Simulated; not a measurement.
System: SrAlHO2 (model structure, started from the SrVO2H type, P4/mmm, No. 123, 5 atoms in the cell). Method: dielectric-dependent PBEsol hybrid (plane waves, PAW).

Numerical settings: plane-wave cutoff 460 eV, 6×6×6 k mesh, Fermi–Dirac smearing 0.01 eV, exact-exchange fraction 0.239 as found, scalar-relativistic PAW data made under PBE.

Cell (relaxed with PBEsol):

```cif
data_HAlO2Sr
_chemical_formula_sum 'Sr1 Al1 O2 H1'
_space_group_name_H-M_alt 'P4/mmm'
_space_group_IT_number 123
_space_group_name_Hall '-P 4 2'
_cell_length_a 3.77387
_cell_length_b 3.77387
_cell_length_c 3.65787
_cell_angle_alpha 90.000
_cell_angle_beta 90.000
_cell_angle_gamma 90.000
loop_
_atom_site_label
_atom_site_type_symbol
_atom_site_symmetry_multiplicity
_atom_site_Wyckoff_symbol
_atom_site_fract_x
_atom_site_fract_y
_atom_site_fract_z
_atom_site_occupancy
Sr1 Sr 1 d 0.50000 0.50000 0.50000 1
Al1 Al 1 a 0.00000 0.00000 0.00000 1
O1 O 2 f 0.00000 0.50000 0.00000 1
H1 H 1 b 0.00000 0.00000 0.50000 1
```

**Question.** Estimate the band gap and direct gap at Γ that the calculation returns.

**Answer.** 
- band gap: 5.77 eV (on the SCF k mesh)
- direct gap at Γ: 8.39 eV

Note: the relaxation could raise the start's symmetry but not lower it, so the cell can be a saddle point; cell and atoms aren't relaxed at this level (pressure -2.9 GPa).

Spin–orbit coupling is not included.

Static lattice: no zero-point or thermal effects.

A model structure was made by putting elements into a prototype or built by hand; it is no filed structure, need not be a known phase, and can be a saddle point held by its symmetry.

The program is a quantum-chemistry and plane-wave code.
